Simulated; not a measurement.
A free linear chain of Re atoms, relaxed period 4.486 Å with two evenly spaced atoms in it, atoms relaxed at each strain.

```
strain  energy (meV a period)  axial force (nN)
------  ---------------------  ----------------
-0.015                  +33.0             -1.54
+0.015                  +25.8             +1.18
```

Computed with PBE (plane waves to 420 eV, PAW). Mesh 1×1×70. Collinear spin, started with parallel moments, which vanish. Periodic along z alone, with about 11 Å of vacuum beside it. A hypothetical model. Only distortions within the start's symmetry and period were free. Pairing along the axis, which can open a gap, is among the distortions not tried. Values not marked SOC lack spin–orbit coupling. Buckling under compression is shut out by symmetry and the short period. Energies are free energies at a Fermi–Dirac width of 0.02 eV, from the unstrained cell.

Problem. Work out the axial stiffness dF/dε in two ways.

Solution. From the forces: (+1.18 − (-1.54))/0.030 = 90.7 nN. From the energies: (E₊ + E₋)/(ε² c) = 0.0588 eV/(0.015² × 4.486 Å) = 58.26 eV/Å = 93.3 nN. The two agree to within 3 %.
